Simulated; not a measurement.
A periodic model of amorphous Si16Al2O33 on rock-salt TiN (001): The frame is taken from a snapshot of dynamics held at 300 K (mean kinetic temperature of the stretch 310 K), run with the CHGNet potential and a short-range wall. O and N atoms were pushed apart under 1.9 Å during the dynamics, to hinder bonds among them. The film was packed at a set density and make-up, and crystal atoms are held in the hot stages. The stretch lasted under a few ps.

```yaml
crystal:
  lattice:
    - [9.00904, 0.00000, 0.00000]
    - [0.00000, 9.00904, 0.00000]
    - [0.00000, 0.00000, 18.57724]
  atoms:
    - { symbol: N, position: [0.99160, 0.98800, 0.01645] }
    - { symbol: N, position: [0.01121, 0.33449, 0.99832] }
    - { symbol: N, position: [0.00007, 0.65839, 0.01174] }
    - { symbol: N, position: [0.33956, 0.98998, 0.00804] }
    - { symbol: N, position: [0.32854, 0.31703, 0.02349] }
    - { symbol: N, position: [0.32908, 0.66240, 0.99610] }
    - { symbol: N, position: [0.66844, 0.99677, 0.01928] }
    - { symbol: N, position: [0.66761, 0.32197, 0.02077] }
    - { symbol: N, position: [0.68653, 0.65397, 0.02243] }
    - { symbol: N, position: [0.14958, 0.15243, 0.13514] }
    - { symbol: N, position: [0.15534, 0.49888, 0.13236] }
    - { symbol: N, position: [0.15884, 0.83677, 0.12759] }
    - { symbol: N, position: [0.50652, 0.16875, 0.13102] }
    - { symbol: N, position: [0.47792, 0.50553, 0.13026] }
    - { symbol: N, position: [0.48938, 0.82522, 0.13129] }
    - { symbol: N, position: [0.81815, 0.16545, 0.13375] }
    - { symbol: N, position: [0.82387, 0.50478, 0.12657] }
    - { symbol: N, position: [0.82474, 0.82900, 0.13647] }
    - { symbol: N, position: [0.99929, 0.00814, 0.24989] }
    - { symbol: N, position: [0.98345, 0.33170, 0.24611] }
    - { symbol: N, position: [0.97866, 0.66719, 0.24267] }
    - { symbol: N, position: [0.32462, 0.00502, 0.24670] }
    - { symbol: N, position: [0.32315, 0.34099, 0.25076] }
    - { symbol: N, position: [0.32532, 0.67026, 0.24592] }
    - { symbol: N, position: [0.64781, 0.99735, 0.24913] }
    - { symbol: N, position: [0.65964, 0.32893, 0.24780] }
    - { symbol: N, position: [0.66014, 0.66910, 0.25036] }
    - { symbol: N, position: [0.16022, 0.16371, 0.36030] }
    - { symbol: N, position: [0.16679, 0.49455, 0.36270] }
    - { symbol: N, position: [0.16605, 0.84599, 0.36396] }
    - { symbol: N, position: [0.49681, 0.16129, 0.36346] }
    - { symbol: N, position: [0.50297, 0.49447, 0.35508] }
    - { symbol: N, position: [0.48848, 0.83910, 0.36994] }
    - { symbol: N, position: [0.82936, 0.17612, 0.36895] }
    - { symbol: N, position: [0.81662, 0.49311, 0.36488] }
    - { symbol: N, position: [0.81956, 0.82314, 0.36620] }
    - { symbol: Ti, position: [0.18456, 0.16133, 0.02162] }
    - { symbol: Ti, position: [0.16724, 0.49517, 0.01502] }
    - { symbol: Ti, position: [0.16247, 0.83582, 0.01874] }
    - { symbol: Ti, position: [0.48809, 0.15550, 0.01965] }
    - { symbol: Ti, position: [0.50717, 0.47769, 0.01576] }
    - { symbol: Ti, position: [0.50437, 0.84429, 0.02005] }
    - { symbol: Ti, position: [0.82791, 0.16644, 0.02987] }
    - { symbol: Ti, position: [0.84292, 0.49361, 0.00796] }
    - { symbol: Ti, position: [0.83040, 0.81768, 0.02055] }
    - { symbol: Ti, position: [0.00511, 0.99124, 0.13369] }
    - { symbol: Ti, position: [0.00347, 0.34072, 0.13765] }
    - { symbol: Ti, position: [0.99946, 0.65420, 0.12842] }
    - { symbol: Ti, position: [0.33795, 0.00282, 0.13479] }
    - { symbol: Ti, position: [0.31211, 0.33421, 0.13462] }
    - { symbol: Ti, position: [0.31993, 0.65954, 0.13238] }
    - { symbol: Ti, position: [0.65803, 0.99265, 0.13610] }
    - { symbol: Ti, position: [0.65787, 0.33803, 0.12851] }
    - { symbol: Ti, position: [0.65121, 0.65829, 0.12500] }
    - { symbol: Ti, position: [0.16185, 0.17147, 0.24542] }
    - { symbol: Ti, position: [0.14040, 0.49781, 0.24528] }
    - { symbol: Ti, position: [0.14795, 0.83413, 0.24644] }
    - { symbol: Ti, position: [0.48569, 0.16664, 0.24465] }
    - { symbol: Ti, position: [0.48851, 0.50147, 0.24479] }
    - { symbol: Ti, position: [0.48591, 0.82226, 0.24863] }
    - { symbol: Ti, position: [0.82163, 0.15952, 0.24687] }
    - { symbol: Ti, position: [0.81688, 0.49984, 0.24940] }
    - { symbol: Ti, position: [0.82861, 0.83181, 0.24341] }
    - { symbol: Ti, position: [0.98698, 0.00471, 0.35953] }
    - { symbol: Ti, position: [0.98318, 0.33054, 0.35740] }
    - { symbol: Ti, position: [0.96975, 0.67367, 0.35678] }
    - { symbol: Ti, position: [0.33316, 0.00811, 0.35512] }
    - { symbol: Ti, position: [0.34633, 0.32756, 0.35318] }
    - { symbol: Ti, position: [0.33342, 0.65927, 0.36426] }
    - { symbol: Ti, position: [0.65106, 0.99228, 0.36135] }
    - { symbol: Ti, position: [0.66826, 0.32548, 0.35707] }
    - { symbol: Ti, position: [0.64914, 0.66952, 0.36021] }
    - { symbol: Si, position: [0.22336, 0.91283, 0.67708] }
    - { symbol: Si, position: [0.11109, 0.78110, 0.44938] }
    - { symbol: Si, position: [0.14771, 0.47765, 0.45720] }
    - { symbol: Si, position: [0.04457, 0.36650, 0.60255] }
    - { symbol: Si, position: [0.98208, 0.28110, 0.90479] }
    - { symbol: Si, position: [0.71971, 0.87965, 0.58181] }
    - { symbol: Si, position: [0.97899, 0.99414, 0.92075] }
    - { symbol: Si, position: [0.45860, 0.37395, 0.53108] }
    - { symbol: Si, position: [0.14373, 0.76574, 0.82472] }
    - { symbol: Si, position: [0.74042, 0.01617, 0.72936] }
    - { symbol: Si, position: [0.00378, 0.04799, 0.55289] }
    - { symbol: Si, position: [0.40625, 0.64510, 0.90687] }
    - { symbol: Si, position: [0.95825, 0.28180, 0.75131] }
    - { symbol: Si, position: [0.85574, 0.54372, 0.81645] }
    - { symbol: Si, position: [0.49571, 0.08131, 0.63167] }
    - { symbol: Si, position: [0.68328, 0.82033, 0.85673] }
    - { symbol: Al, position: [0.75652, 0.52687, 0.53583] }
    - { symbol: Al, position: [0.30076, 0.63558, 0.57504] }
    - { symbol: O, position: [0.29047, 0.75843, 0.64659] }
    - { symbol: O, position: [0.05676, 0.22422, 0.54532] }
    - { symbol: O, position: [0.54652, 0.93705, 0.58176] }
    - { symbol: O, position: [0.72951, 0.71587, 0.55269] }
    - { symbol: O, position: [0.45347, 0.21601, 0.57521] }
    - { symbol: O, position: [0.88639, 0.44734, 0.58947] }
    - { symbol: O, position: [0.11304, 0.13359, 0.91786] }
    - { symbol: O, position: [0.07528, 0.95165, 0.48806] }
    - { symbol: O, position: [0.17432, 0.88313, 0.75964] }
    - { symbol: O, position: [0.83635, 0.42402, 0.75290] }
    - { symbol: O, position: [0.28218, 0.70816, 0.48329] }
    - { symbol: O, position: [0.47741, 0.48346, 0.90456] }
    - { symbol: O, position: [0.05842, 0.29919, 0.82540] }
    - { symbol: O, position: [0.17798, 0.47274, 0.58022] }
    - { symbol: O, position: [0.85391, 0.14694, 0.90469] }
    - { symbol: O, position: [0.76394, 0.87842, 0.67051] }
    - { symbol: O, position: [0.07091, 0.30287, 0.68162] }
    - { symbol: O, position: [0.88882, 0.11017, 0.75240] }
    - { symbol: O, position: [0.07700, 0.96620, 0.62511] }
    - { symbol: O, position: [0.35209, 0.04364, 0.68059] }
    - { symbol: O, position: [0.62195, 0.12431, 0.68836] }
    - { symbol: O, position: [0.00463, 0.65240, 0.80337] }
    - { symbol: O, position: [0.64962, 0.95859, 0.80203] }
    - { symbol: O, position: [0.72011, 0.66149, 0.81822] }
    - { symbol: O, position: [0.87045, 0.44919, 0.89556] }
    - { symbol: O, position: [0.63484, 0.39126, 0.49325] }
    - { symbol: O, position: [0.52223, 0.79166, 0.90841] }
    - { symbol: O, position: [0.29907, 0.67841, 0.83962] }
    - { symbol: O, position: [0.82658, 0.86670, 0.90349] }
    - { symbol: O, position: [0.11092, 0.86768, 0.89440] }
    - { symbol: O, position: [0.82517, 0.01368, 0.54730] }
    - { symbol: O, position: [0.46501, 0.52444, 0.57651] }
    - { symbol: O, position: [0.32062, 0.37144, 0.46933] }
```

Computed with PBE, scalar-relativistic without spin-orbit coupling (plane waves to 420 eV, PAW). Sampling: a 2×2×1 Γ-centred mesh; Fermi-Dirac width 0.1 eV; no spin polarisation.

**Question.** What static pressure (without the ions' kinetic part) does the frame have on this sampling and cutoff?

**Answer.** -1.22 GPa

**Question.** What forces act on the atoms?

**Answer.** 
| atom | Fx | Fy | Fz |
|---|---|---|---|
| N1 | -0.19 | 0.11 | -0.30 |
| N2 | -0.31 | -0.76 | 0.02 |
| N3 | 0.11 | 0.28 | 0.16 |
| N4 | -0.78 | 0.54 | 1.12 |
| N5 | 0.76 | 1.34 | -1.03 |
| N6 | 0.33 | -0.02 | -0.65 |
| N7 | -0.24 | 0.05 | 0.41 |
| N8 | 0.03 | 0.34 | -0.98 |
| N9 | -2.05 | 0.06 | -1.77 |
| N10 | 1.41 | 1.78 | -1.23 |
| N11 | 0.94 | -0.15 | -0.90 |
| N12 | 0.65 | -0.99 | 0.67 |
| N13 | -1.42 | -0.42 | -0.34 |
| N14 | 1.44 | -1.18 | -0.54 |
| N15 | 0.16 | 0.37 | -0.11 |
| N16 | 1.02 | -0.11 | 0.47 |
| N17 | 0.73 | -1.15 | 0.47 |
| N18 | 0.23 | -0.17 | -1.72 |
| N19 | -1.06 | -0.84 | -0.27 |
| N20 | 0.29 | -0.07 | 0.42 |
| N21 | 1.17 | -0.40 | 0.65 |
| N22 | -0.08 | -0.90 | 0.51 |
| N23 | -0.11 | -0.40 | -1.43 |
| N24 | -0.98 | -0.89 | 0.46 |
| N25 | 0.82 | -0.17 | 0.56 |
| N26 | -0.32 | 0.20 | -0.16 |
| N27 | -0.76 | -0.27 | -0.21 |
| N28 | 0.02 | 0.23 | -0.07 |
| N29 | -0.14 | 0.54 | -0.71 |
| N30 | -0.54 | -1.27 | -0.40 |
| N31 | -0.12 | 0.30 | -0.02 |
| N32 | -1.14 | 0.52 | 0.69 |
| N33 | -0.01 | -0.82 | -0.42 |
| N34 | -0.21 | -1.61 | -0.38 |
| N35 | 0.70 | 0.90 | -0.06 |
| N36 | -0.23 | 1.50 | -0.07 |
| Ti37 | -1.07 | -0.92 | -0.52 |
| Ti38 | -0.12 | 0.58 | 1.79 |
| Ti39 | 0.86 | -1.21 | 0.00 |
| Ti40 | 1.49 | 0.32 | 1.32 |
| Ti41 | -0.36 | -0.34 | -0.12 |
| Ti42 | -0.18 | -0.28 | 0.15 |
| Ti43 | -1.51 | -0.52 | -1.15 |
| Ti44 | -0.66 | 0.77 | 1.17 |
| Ti45 | -0.23 | -0.13 | 1.51 |
| Ti46 | -1.78 | 0.22 | 0.31 |
| Ti47 | -1.96 | -1.13 | -0.52 |
| Ti48 | -1.29 | 1.06 | 0.12 |
| Ti49 | -0.69 | -0.72 | -0.66 |
| Ti50 | 1.24 | -0.11 | 0.39 |
| Ti51 | -0.02 | 1.09 | 0.17 |
| Ti52 | 0.05 | 0.00 | -0.07 |
| Ti53 | 0.10 | -0.05 | 1.47 |
| Ti54 | 0.72 | 0.47 | 1.71 |
| Ti55 | -0.43 | -0.25 | 0.75 |
| Ti56 | 1.52 | 0.98 | 0.71 |
| Ti57 | 0.89 | -0.16 | -0.01 |
| Ti58 | 1.27 | 0.23 | -0.07 |
| Ti59 | 0.31 | -0.18 | -0.24 |
| Ti60 | 0.84 | 1.15 | -0.26 |
| Ti61 | 0.21 | 0.40 | -0.39 |
| Ti62 | 0.27 | 0.11 | -0.45 |
| Ti63 | -0.70 | 0.42 | 0.86 |
| Ti64 | 0.11 | 0.67 | -0.36 |
| Ti65 | 0.71 | -0.16 | -0.02 |
| Ti66 | -0.41 | -1.39 | -0.80 |
| Ti67 | -0.37 | -0.02 | -0.32 |
| Ti68 | -0.81 | 0.06 | 1.79 |
| Ti69 | 1.12 | 0.94 | -1.62 |
| Ti70 | 0.78 | 0.34 | -1.40 |
| Ti71 | -0.88 | 0.68 | 0.85 |
| Ti72 | 0.47 | -0.50 | -0.84 |
| Si73 | -0.46 | 0.03 | -1.13 |
| Si74 | 1.09 | 1.17 | 2.33 |
| Si75 | -0.40 | -1.42 | 0.38 |
| Si76 | -0.88 | 0.04 | -1.69 |
| Si77 | 0.56 | 0.08 | 0.78 |
| Si78 | 0.05 | 0.83 | 2.26 |
| Si79 | 0.00 | 1.20 | -0.20 |
| Si80 | 1.71 | -0.71 | -0.87 |
| Si81 | -0.23 | -0.65 | -1.73 |
| Si82 | -0.83 | -0.56 | -0.78 |
| Si83 | 1.27 | -0.18 | 1.47 |
| Si84 | -0.39 | -0.36 | 0.71 |
| Si85 | 0.81 | 0.11 | 0.00 |
| Si86 | 1.28 | 1.03 | 1.23 |
| Si87 | -1.17 | 0.48 | -1.35 |
| Si88 | -1.61 | -0.12 | 0.01 |
| Al89 | -1.25 | -0.52 | 0.06 |
| Al90 | 0.61 | -0.66 | 1.10 |
| O91 | -0.37 | 0.04 | -0.73 |
| O92 | -0.95 | -1.64 | 0.43 |
| O93 | 0.13 | 0.51 | -0.25 |
| O94 | 0.48 | -1.18 | -1.26 |
| O95 | 0.11 | 0.18 | 0.12 |
| O96 | 0.09 | -0.10 | 0.27 |
| O97 | 0.28 | 0.08 | -0.04 |
| O98 | 0.54 | -0.81 | -1.61 |
| O99 | -0.70 | -0.04 | 0.28 |
| O100 | 0.40 | -1.35 | -0.43 |
| O101 | -1.17 | 0.06 | 0.08 |
| O102 | 0.51 | 0.18 | 0.85 |
| O103 | -0.42 | 0.78 | -2.15 |
| O104 | 0.89 | 1.90 | -0.10 |
| O105 | -0.03 | -0.90 | 0.53 |
| O106 | 0.38 | 0.51 | 0.50 |
| O107 | -0.99 | -0.49 | 2.02 |
| O108 | -0.26 | 0.70 | -0.46 |
| O109 | 0.59 | 0.34 | 0.56 |
| O110 | -0.99 | -0.63 | -0.32 |
| O111 | 1.02 | 0.94 | 0.43 |
| O112 | 0.37 | -0.13 | 0.50 |
| O113 | 0.62 | -0.78 | -0.30 |
| O114 | -0.77 | 0.28 | 0.13 |
| O115 | -0.15 | 0.32 | -0.67 |
| O116 | -0.43 | 0.21 | 0.11 |
| O117 | 2.22 | 0.74 | -1.57 |
| O118 | -1.05 | -0.10 | -0.38 |
| O119 | 1.39 | 0.26 | 1.21 |
| O120 | -0.96 | 0.18 | 1.00 |
| O121 | -0.22 | -0.18 | 0.06 |
| O122 | -0.68 | 1.01 | 0.51 |
| O123 | 0.35 | 0.47 | -0.03 |
(forces in eV/Å)
